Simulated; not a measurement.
Antifluorite Na2O, treated with BLYP (plane waves, PAW).

Run with plane-wave cutoff 520 eV, 10×10×10 k mesh, Fermi–Dirac smearing 0.01 eV, scalar-relativistic PAW data made under PBE.

The cell is scaled about its equilibrium volume:

```tsv
V (Å³/atom)	P (GPa)	direct gap at Γ (eV)	smallest gap on the k mesh (eV)
13.842	3.17	2.279	2.272
14.137	2.00	2.195	2.189
14.431	0.95	2.114	2.109
14.726	0.00	2.037	2.033
15.020	-0.85	1.964	1.960
15.315	-1.61	1.893	1.890
15.609	-2.30	1.826	1.824
```

A straight line through the gaps at Γ against ln V gives a volume deformation potential dE_g(Γ)/d ln V of -3.8 eV: the gap at Γ widens under compression.

The program is an electronic-structure code.
